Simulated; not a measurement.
# SnTe: energy against volume

SnTe (rock salt, Fm-3m, 32.304 Å³/atom at rest, cube axes along x, y and z) under an equal strain ε along all three axes. r2SCAN in a plane-wave DFT program (PAW, default set), 500 eV, 13×13×13 Γ-centred mesh, Fermi-Dirac smearing 0.05 eV; ions are relaxed within the symmetry of each cell.

Here V stands for volume and E for E less E0.

```
volume (Å³/atom)  E less E0 (meV/atom)  pressure (GPa)
----------------  --------------------  --------------
30.404                           17.13            3.04
30.872                            9.48            2.20
31.345                            4.15            1.42
31.822                            1.02            0.68
32.304                            0.00            0.00
32.791                            0.97           -0.64
33.283                            3.85           -1.23
33.780                            8.53           -1.78
34.281                           14.93           -2.30
35.300                               ?               ?
```

The 9 complete rows are fitted with the third-order Birch-Murnaghan form, a cubic in V^(-2/3), E against V. With u = V^(-2/3) - 0.0986, the rows have u = 0.0040549, 0.0030148, 0.0019899, 0.0009822, -0.0000108, -0.0009894, -0.0019537, -0.0029040, -0.0038387. Least squares gives E = -0.001 + 33.0·u + 1027611·u² + 1516248·u³. Residuals (row less fit): 0.000, 0.000, 0.004, -0.004, 0.001, -0.001, 0.004, -0.002, 0.001; standard error 0.004 (degrees of freedom: 5). Its minimum lies at u = -0.0000161, so V0 = (0.0985839)^(-3/2) = 32.31. There d²E/du² = 2055000 and d³E/du³ = 9097000, so B0 = (4/9) × 32.31^(-7/3) × 2055000 × 0.160218 = 44.0 GPa (the last factor turns the table's units into GPa).

Question: Predict the withheld E at V = 35.300 from the fit, and compare with the calculation.

Answer: u = -0.0056712, so E = -0.001 + 33.0 × (-0.0056712) + 1027611 × (-0.0056712)² + 1516248 × (-0.0056712)³ = 32.586 meV/atom. The calculation gives 32.53 meV/atom, 0.056 meV/atom below the prediction (0.2 % of the calculated value). The row lies outside the fitted rows, so this is an extrapolation. The fitted rows scatter only by rounding.

This level, run without spin-orbit coupling, leaves no gap over 0.05 eV at ε = -1.50 % and -1.00 %, where the mesh may be coarse. Other structures, which can take over under pressure, weren't tried. SnTe stands in this structure, which distorts at low temperature. Rows are the converged runs of the series near zero and its far end; series whose fitted rows scatter by over a few per cent of the range, as at a crossing or softening among them, aren't shown in this form.
